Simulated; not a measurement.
**Si (diamond structure), cut as disc in (001) centred on a bond, 48 Si atoms under an ending of 66 H atoms, 1.23 nm across**

Computed with PBE (plane waves to 420 eV, PAW).

k-points: zone centre alone; occupations: Fermi-Dirac, 0.020 eV; spin polarisation not allowed. Spin-orbit coupling is left out.

 The relaxation kept the symmetry of its start, so a lower minimum of less symmetry isn't excluded.

Levels round the gap, from the highest filled one. The participation number counts the atoms that a level spreads over, the last column its weight on the outer atoms and the ending.

```json
[
 {"level": "filled, level 122", "E (eV)": "-0.49", "participation number": "32", "weight": "0.67"},
 {"level": "filled, level 123", "E (eV)": "-0.47", "participation number": "36", "weight": "0.81"},
 {"level": "filled, level 124", "E (eV)": "-0.42", "participation number": "41", "weight": "0.65"},
 {"level": "filled, level 125", "E (eV)": "-0.42", "participation number": "61", "weight": "0.82"},
 {"level": "filled, level 126", "E (eV)": "-0.38", "participation number": "38", "weight": "0.62"},
 {"level": "filled, level 127", "E (eV)": "-0.30", "participation number": "34", "weight": "0.86"},
 {"level": "filled, level 128", "E (eV)": "-0.20", "participation number": "52", "weight": "0.79"},
 {"level": "filled, level 129", "E (eV)": "0.00", "participation number": "27", "weight": "0.68"},
 {"level": "empty, level 130", "E (eV)": "3.24", "participation number": "30", "weight": "0.51"},
 {"level": "empty, level 131", "E (eV)": "3.29", "participation number": "40", "weight": "0.68"},
 {"level": "empty, level 132", "E (eV)": "3.56", "participation number": "57", "weight": "0.72"},
 {"level": "empty, level 133", "E (eV)": "3.58", "participation number": "52", "weight": "0.72"},
 {"level": "empty, level 134", "E (eV)": "3.66", "participation number": "31", "weight": "0.73"},
 {"level": "empty, level 135", "E (eV)": "3.67", "participation number": "57", "weight": "0.70"},
 {"level": "empty, level 136", "E (eV)": "3.68", "participation number": "65", "weight": "0.74"},
 {"level": "empty, level 137", "E (eV)": "3.70", "participation number": "47", "weight": "0.65"}
]
```
